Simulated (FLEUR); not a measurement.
## Short convergence ladders for a (001) slab of Zn (cut from a parent of space group no. 194; 4 atoms in the cell)

```
CELL_PARAMETERS angstrom
      2.67330     0.00000     0.00000
     -1.33665     2.31515     0.00000
      0.00000     0.00000    21.46212
ATOMIC_POSITIONS crystal
  Zn 0.66667 0.33333 0.44205
  Zn 0.33333 0.66667 0.32616
  Zn 0.66667 0.33333 0.67384
  Zn 0.33333 0.66667 0.55795
```

Base method: FLEUR with PBE, all-electron FLAPW (FLEUR, film geometry), scalar-relativistic valence.

Base settings: Kmax = 4.5 1/bohr; GmaxXC = 18 1/bohr; xcFunctional = pbe; jspins = 1; l_soc = F; mode = hist; fermiSmearingEnergy = 0.00367493 Htr; mesh (inpgen div1-3) = 7 7 1; inpgen gamma flag = false; Gmax = 18 1/bohr.

**The k-point mesh**

Moved along: kpt_gamma.

Only quantities that move along the ladder and can be compared are tabulated.

| kpt_div | free energy less the last step's (meV/atom) | largest difference of a force vector from the last step's (eV/Å) |
|---|---|---|
| 3 3 1 | 186.64 | 0.245 |
| 5 5 1 | 55.05 | 0.077 |
| 7 7 1 | -15.53 | 0.190 |
| 8 8 1 | 19.88 | 0.211 |
| 10 10 1 | -5.47 | 0.154 |
| 23 23 1 | 0.00 | 0.000 |

Coarsest kpt_div that holds the forces within 0.02 eV/Å: not settled: the last two steps still differ by 0.15 eV/Å, over half the tolerance, so the ladder does not show it.

Coarsest kpt_div that holds the free energy within 5 meV/atom: not settled: the last two steps still differ by 5.5 meV/atom, over half the tolerance, so the ladder does not show it.

**The basis cutoff**

Moved along: Gmax, GmaxXC.

The mesh stays at the base's, so the ladder's end is converged at best in this setting alone.

Only quantities that move along the ladder and can be compared are tabulated.

```tsv
Kmax	free energy less the last step's (meV/atom)	largest difference of a force vector from the last step's (eV/Å)
3.18 1/bohr	451.79	0.024
3.49 1/bohr	156.75	0.003
3.76 1/bohr	57.40	0.005
4.15 1/bohr	13.82	0.003
4.5 1/bohr	3.76	0.002
4.93 1/bohr	0.71	0.003
5.51 1/bohr	0.00	0.000
```

Coarsest Kmax that holds the free energy within 2 meV/atom of the last step, with all finer ones: 4.93 1/bohr; the step before is off by 3.8 meV/atom.

Coarsest Kmax that holds the forces within 0.01 eV/Å of the last step, with all finer ones: 3.49 1/bohr; the step before is off by 0.024 eV/Å.

**The setting dTilda**

The mesh stays at the base's, so the ladder's end is converged at best in this setting alone.

Only quantities that move along the ladder and can be compared are tabulated.

```csv
dTilda,free energy less the last step's (meV/atom),largest difference of a force vector from the last step's (eV/Å)
20.6 bohr,11.12,0.039
21.6 bohr,1.21,0.006
22.6 bohr,0.89,0.007
23.6 bohr,0.56,0.010
25.6 bohr,0.00,0.000
```

Coarsest dTilda that holds the free energy within 2 meV/atom of the last step, with all finer ones: 21.6 bohr; the step before is off by 11 meV/atom.

Coarsest dTilda that holds the forces within 0.02 eV/Å of the last step, with all finer ones: 21.6 bohr; the step before is off by 0.039 eV/Å.

On the base run: the starting cell has typed, rounded lattice constants, without a prior relaxation at this level. The slab is cut from that crystal, and its faces are unrelaxed. Its lattice was rescaled by up to half a per cent. Values depend on the basis (sphere radii, cutoffs, local orbitals), which need not be converged.
